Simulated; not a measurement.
zinc blende ZnS, (110) cell, strained to ZnSe (held in plane at the lattice of ZnSe): strain +5.32 and +5.30 % in plane, -3.03 % along the normal after relaxing.

```yaml
crystal:
  lattice:
    - [4.05397, 0.00000, 0.00000]
    - [0.00000, 5.73216, 0.00000]
    - [0.00000, 0.00000, 3.73251]
  atoms:
    - { symbol: Zn, position: [0.00000, 0.00477, 0.00000] }
    - { symbol: S, position: [0.50000, 0.24523, 0.00000] }
    - { symbol: Zn, position: [0.50000, 0.50477, 0.50000] }
    - { symbol: S, position: [0.00000, 0.74523, 0.50000] }
```

Methods: PBE (plane waves to 420 eV, PAW); r2SCAN (plane waves to 500 eV, PAW); PBE with spin-orbit coupling (plane waves to 420 eV, PAW); HSE06 (plane waves to 420 eV, PAW); HSE06 with spin-orbit coupling (plane waves to 420 eV, PAW). Geometries and values that name no level are of the first. Values not marked SOC have no spin–orbit coupling; PBE gaps are too small against experiment. Its k-point mesh 8×6×8, Fermi–Dirac width 0.01 eV. HSE06 ran on meshes of its own (5×4×5, 4×3×5); its edges and gaps are taken over the mesh and over extra points off it, mostly where PBE has its edges.

All levels ran on one geometry.

```json
[
 {"level": "PBE", "mesh": "8×6×8", "gap (eV)": "1.38", "valence edge over the mean potential (eV)": "1.80", "conduction edge (eV)": "3.18"},
 {"level": "r2SCAN", "mesh": "8×6×8", "gap (eV)": "1.88", "valence edge over the mean potential (eV)": "1.53", "conduction edge (eV)": "3.41"},
 {"level": "HSE06", "mesh": "5×4×5", "gap (eV)": "?", "valence edge over the mean potential (eV)": "?", "conduction edge (eV)": "?"},
 {"level": "PBE+SOC", "mesh": "8×6×8", "gap (eV)": "1.37", "valence edge over the mean potential (eV)": "1.80", "conduction edge (eV)": "3.18"},
 {"level": "HSE06+SOC", "mesh": "4×3×5", "gap (eV)": "?", "valence edge over the mean potential (eV)": "?", "conduction edge (eV)": "?"}
]
```

**Question.** Fill in the missing entries.

**Answer.** 
- HSE06, gap (eV): 2.53
- HSE06, valence edge over the mean potential (eV): 1.10
- HSE06, conduction edge (eV): 3.63
- HSE06+SOC, gap (eV): 2.52
- HSE06+SOC, valence edge over the mean potential (eV): 1.11
- HSE06+SOC, conduction edge (eV): 3.63
